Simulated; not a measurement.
## ZnGeAs2: response to strain

Consider ZnGeAs₂ in the chalcopyrite structure (space group I-42d, No. 122; a = 5.6549 Å, c = 11.1873 Å). Axes: x, y, z lie along a, b, c of the conventional cell.

Strains are applied to the cell and any free atomic positions relax; under biaxial strain the out-of-plane vector relaxes too.

Level of theory: DFT with PBEsol, PAW potentials and a 420 eV plane-wave cutoff, no spin-orbit coupling.

Notes on the quantities. energy relative to the base: free energy F.

| biaxial strain, plane normal [001], relaxed out of plane (%) | energy relative to the base (meV/atom) |
|---|---|
| -3 | 14.4 |
| -2.25 | ? |
| -1.5 | 3.5 |
| -0.75 | 0.9 |
| 0 | 0.0 |

### Question
Fit ΔE = Aε² + Bε³ (ε in %) to the rows shown and predict the withheld row.

### Answer
Least squares on the printed values gives A = 1.52 and B = -0.026 meV/atom (largest residual 0.0 meV/atom); this predicts 8.0 meV/atom, and the run gives 8.0 meV/atom, in agreement.

Whether these cells are dynamically stable was not tested.
